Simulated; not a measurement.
**Nb under a change: Nb → Hf**

Consider Nb in the bcc (W type) structure (space group Im-3m, No. 229; a = 3.3096 Å).

The change: full substitution Nb → Hf, then cell and atoms are relaxed.

Calculations: PBE/PAW, without spin-orbit coupling. Settings: 18×18×18 k-points, 0.05 eV Fermi–Dirac smearing, for the changed cell.

| quantity | base | changed | shift |
|---|---|---|---|
| volume per atom | 18.13 Å³ | 22.30 Å³ | +4.17 Å³ |
| density | 8.51 g/cm³ | 13.29 g/cm³ | +4.78 g/cm³ |
| lattice parameter a | 3.310 Å | 3.546 Å | +0.236 Å |
| space group | Im-3m (No. 229) | Im-3m (No. 229) | – |
| shortest interatomic distance | 2.866 Å | 3.071 Å | +0.205 Å |
| band gap | zero | zero | – |

Cost of the whole job for the changed cell (relaxation, final SCF and bands): about 60 core-seconds (a rough figure).

No phonon test of stability was made. All final runs are without spin polarisation. This is not the structure that Hf has at room temperature and ambient pressure.
